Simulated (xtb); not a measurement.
xtb 6.7.1, GFN1-xTB: CC1(C)c2cc(-c3ccc4ccccc4c3)sc2-c2sc(-c3scc4c3OCCO4)cc21, 52 atoms. The geometry is a generated start, not checked to be a minimum at this level.

run flags: --grad
method: GFN1-xTB
--acc: 1 (default)
--etemp (K): 300 (default)
basis functions: 186
valence electrons: 158

One run each on 1 thread. Values of broydamp tried: 0.02, 0.05, 0.1, 0.2, 0.4 (default), 0.6, 0.8, 1.

**Question.** How does the count of SCC iterations change with broydamp, and where is it least?

**Answer.** Fewest SCC iterations, within one of each other: 0.2 with 12, 0.4 (default) with 12, 0.6 with 13, 0.8 with 13. The count rises to 18 at 0.02. All converge to one solution.

```
broydamp       SCC iterations            end
-------------  --------------  -------------
0.02                       18  same solution
0.05                       16  same solution
0.1                        14  same solution
0.2                        12  same solution
0.4 (default)              12  same solution
0.6                        13  same solution
0.8                        13  same solution
1                          15  same solution
```
